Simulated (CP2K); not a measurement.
A worked fit of the energy against the mesh, with one run withheld: CdSe (R3m, 2 atoms in the cell)

```
CdSe
1.0
    4.29939     0.00000     0.00000
    2.14969     3.72338     0.00000
    2.14969     1.24113     3.51043
Cd Se
1 1
Cartesian
  0.04083   0.02357   0.01667
  2.14969   1.24113   0.87761
```

Level of theory: LDA (Pade form), GPW, DZVP-MOLOPT-SR-GTH basis, GTH-PADE potentials (GTH_POTENTIALS) in CP2K.

Base settings: CUTOFF = 500 Ry; REL_CUTOFF = 40 Ry; SMEAR/METHOD = FERMI_DIRAC; ELECTRONIC_TEMPERATURE = 116.05 K; KPOINTS/SCHEME = MONKHORST-PACK 3 3 3; XC_FUNCTIONAL = PADE; Cd/BASIS_SET = DZVP-MOLOPT-SR-GTH; Cd/POTENTIAL = GTH-PADE-q12; Se/BASIS_SET = DZVP-MOLOPT-SR-GTH; Se/POTENTIAL = GTH-PADE-q6.

The last step of the ladder, which sets the zero, is KPOINTS/SCHEME = MONKHORST-PACK 20 20 20. The meshes with even divisions were run with GAMMA_CENTERED = T, so all meshes here contain Γ.

The crystal is zinc-blende CdSe, slightly distorted. The starting cell has typed, rounded lattice constants, without a prior relaxation at this level. Its lattice was rescaled by up to half a per cent. One atom was moved a little off its site on purpose. Values carry the incompleteness of an atom-centred basis.

In a gapped crystal the sum over the mesh converges exponentially with the size of the supercell that the mesh stands for: ln(ΔF) = a + b·N.

| KPOINTS/SCHEME | divisions along the first axis | F less the last step's (meV/atom) | ln of it |
|---|---|---|---|
| MONKHORST-PACK 5 5 5 | 5 | 8.95 | 2.192 |
| MONKHORST-PACK 6 6 6 | 6 | ? | ? |
| MONKHORST-PACK 7 7 7 | 7 | 1.32 | 0.278 |
| MONKHORST-PACK 8 8 8 | 8 | 0.61 | -0.494 |
| MONKHORST-PACK 9 9 9 | 9 | 0.31 | -1.171 |

Q: Fit the line to the 4 rows given and predict the withheld one.

A: Means: x̄ = 7.2500, ȳ = 0.20125. Σ(x − x̄)(y − ȳ) = -7.421 and Σ(x − x̄)² = 8.750, so b = -0.8481 and a = ȳ − b·x̄ = 6.3500; each further division cuts the miss by a factor of 2.3. The largest residual of the fitted rows is 0.14. At x = 6 the line gives 1.261, that is 3.53 meV/atom. The run gave 3.21 meV/atom, a miss of 0.32 meV/atom (10 %). The table is a window of a longer ladder. The rows were chosen because the form fits them, the withheld one included, so this shows the method and is no test of the form.

Left out of this page: 9 runs of the series outside the window shown, repeating another row's setting, or not comparable.
